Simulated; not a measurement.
Worked example: self-consistent single point of BN (F-43m, 2 atoms in the cell) in the unnamed code.

Method: HSE06, PAW files made with PBE (plane waves; the unnamed code).

```yaml
crystal:
  lattice:
    - [0.00000, 1.81590, 1.81590]
    - [1.81590, 0.00000, 1.81590]
    - [1.81590, 1.81590, 0.00000]
  atoms:
    - { symbol: B, position: [0.00000, 0.00000, 0.00000] }
    - { symbol: N, position: [0.75000, 0.75000, 0.75000] }
```

Reference input (self-consistent single point, DFT, PBE, plane waves, PAW files): kpoints.mp_grid.grid = 8 8 8; hamiltonian.xc = pbe; hamiltonian.pseudopotentials = {kind: paw} (an earlier, softer set of the program's PAW files); scf.occupations.method = fixed. This run's input differs from it in these lines:

Unnamed-code input:
```diff
@@ -13,3 +13,3 @@
 hamiltonian:
-  xc: pbe
+  xc: hse06
   pseudopotentials:
```

Output, abridged:

```
   [... inner SCF lines left out ...]
SCF 1 stopped early in 4 iterations: F = -542.279930 eV  dr2 = 3.92e-4
Functional: x = pbe(κ = 0.804, μ = 0.2195149727645171) + 0.25 (exact − pbe) at short range (hse, ω = 0.20786987370883472 Å⁻¹), c = pbe(β = 0.06672455060314922); HSE06 as pw.x's `hse` composes it (authors' and Libxc's form: `xc: wpbeh`)
Exchange kernel: α = 0.2500, screened, ω = 0.2079 Å⁻¹, Wigner–Seitz truncation, v(0) = 1044.7669 eV·Å³, q-mesh 8×8×8, nearest image of the exchange supercell L = 20.54 Å, pair-density grid 12×12×12, without the augmentation charges, whose exchange [...]
SCF 2 stopped early in 4 iterations: F = -542.446874 eV  dr2 = 1.61e-6
hybrid outer 1: dexx = +2.111e-3 eV, tail = 7.94e-6 eV
Exchange kernel: α = 0.2500, screened, ω = 0.2079 Å⁻¹, Wigner–Seitz truncation, v(0) = 1044.7669 eV·Å³, q-mesh 8×8×8, nearest image of the exchange supercell L = 20.54 Å, pair-density grid 12×12×12, without the augmentation charges, whose exchange [...]
SCF 3 converged in 2 iterations: F = -542.446894 eV  dr2 = 1.07e-8
hybrid outer 2: dexx = +9.122e-8 eV, tail = 2.67e-8 eV, Δε = 1.83e-3 eV (about 1.34e-4 eV left of the loop's levels)
hybrid SCF converged: 2 outer / 6 inner (+4 warm-up), last move |dexx| = 9.12e-8 eV, tail = 2.67e-8 eV
Stability not checked (fock_operator)
Free energy (F): -542.446894 eV
Frozen-core exchange: fock
Internal energy: -542.446894 eV  (E = F + TS)
E sigma→0 (E₀):  -542.446894 eV
Fermi energy:    10.087823 eV
--- Forces (eV/Å), atoms counted from 1 ---
  atom   1  B     -0.00000000     0.00000000    -0.00000000
  atom   2  N      0.00000000    -0.00000000    -0.00000000
--- Stress (GPa, compression-positive) ---
      -11.466305      -0.000000      -0.000000
       -0.000000     -11.466305       0.000000
       -0.000000       0.000000     -11.466305
  P = ⅓ Tr σ = -11.4663 GPa (-114.663 kbar)
  The stress holds the Pulay correction. Without it, at fixed plane waves, as pw.x and ABINIT print it: P = -11.9212 GPa
```

The run converged, with 10 iterations in all over 3 SCF loops. Against the reference run the pressure goes from -2.34 to -11.47 GPa and the gap on the mesh goes from 4.451 to 5.764 eV.

The starting cell comes from a database of computed structures (which also holds hypothetical and non-ambient phases and stackings), without a prior relaxation at this level. Its lattice was rescaled by a random factor within 2.5 % of one. With a pressure of about -11 GPa the cell is away from its equilibrium volume at this level. The unnamed code's pressure includes its estimate of the finite-basis (Pulay) stress.
